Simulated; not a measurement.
# Pulling apart fcc Al on a (311) plane

A periodic column of 10 atoms of fcc Al on a (311) plane, 12.2 Å high with a cross-section of 13.55 Å², is opened rigidly by δ between two planes (Al and Al) that lie 1.22 Å apart in the crystal; no atom relaxes. E is the energy per area over the closed crystal. It reaches 1.94 J/m² at δ = 3.5 Å and 1.971 J/m² at 7 Å, which is taken as W, the work of separation into unrelaxed faces. Rose's binding relation, made for metals, has E = W·[1 - (1 + t)·exp(-t)] with t = δ/λ, so each row gives a t, and t should be a line through zero in δ. At large t a small error in W moves t much: 1 % in W is about 0.05 at t = 3. The numbers are results of PBE (plane waves to 420 eV, PAW), not measurements. All rows share a 15×9×4 k mesh and Fermi-Dirac smearing of 0.1 eV (energies taken to zero smearing), without spin polarisation or spin-orbit coupling.

```csv
δ (Å),t,E (J/m²)
0.30,0.49,0.170
0.45,0.73,0.329
0.60,0.98,0.505
0.80,1.30,0.739
1.00,1.63,0.956
1.70,?,?
```

Q: Fit t against δ with a straight line, and predict the withheld value at δ = 1.70.

A: With u = δ - 0.63, the rows have u = -0.33000, -0.18000, -0.03000, 0.17000, 0.37000. Means: u 0, t 1.026. About the means, the sum of products is 0.50160 and the sum of squares of u is 0.30800; the slope is their ratio. Least squares gives t = 1.026 + 1.629·u. Residuals (row less fit): 0.002, -0.003, 0.003, -0.003, 0.001; standard error 0.003 (degrees of freedom: 3). The slope gives λ = 0.61 Å, and the line's value at δ = 0 is 0.00, where the relation has zero. The relation's largest opening stress is W/(e·λ) = 1.971/(2.718 × 0.61) × 10 = 12 GPa; the steepest step between computed openings has 12 GPa. At the withheld row, u = 1.07000, so t = 1.026 + 1.629 × 1.07000 = 2.769. The calculation gives 2.80, 0.031 above the prediction (1.3 % of the range of t in the table). The row lies outside the fitted rows, so this is an extrapolation.

 Openings of 0.15, 1.3, 2.2 and 2.8 Å were run too and aren't shown. Only series are tabulated where E rises all the way to W of 0.6 J/m² or more and the shown t lie near a line through zero, so the table doesn't show how often the relation holds.

In energy, the predicted t means E = 1.971 × [1 - (1 + 2.77)·exp(-2.77)] = 1.51 J/m², against 1.52 J/m² from the run.

Each row is one calculation, so residuals can be the form's limits or numerical noise.
